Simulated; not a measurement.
# Pressure series in PbO2

Consider PbO₂ (space group Pbcn, No. 60; a = 5.064 Å, b = 5.935 Å, c = 5.480 Å).

Cell and atoms are relaxed at each pressure.

All numbers come from PBEsol, no SOC.

| pressure (GPa) | volume per atom (Å³/atom) |
|---|---|
| -2 | 13.987 |
| -1 | 13.853 |
| 0 | 13.724 |
| 0.3 | 13.690 |
| 0.7 | ? |
| 1.5 | 13.529 |
| 3 | 13.333 |
| 5 | 13.064 |
| 7.5 | 12.710 |

### Question
Fit the third-order Birch–Murnaghan form P(V) = (3B₀/2)[(V₀/V)^(7/3) − (V₀/V)^(5/3)]·[1 + (3/4)(B₀′ − 4)((V₀/V)^(2/3) − 1)] (squares taken in P) to the rows shown and predict the withheld row.

### Answer
Least squares on the printed values gives V₀ = 13.726 Å³/atom, B₀ = 106 GPa, B₀′ = -1.3; this predicts 13.635 Å³/atom, and the run gives 13.633 Å³/atom, 0.002 lower.

Load acts through the strain it causes; cell and atoms are relaxed under it. No phonon test of stability was made. Competing high-pressure phases were not computed. The final runs are not spin-polarised.
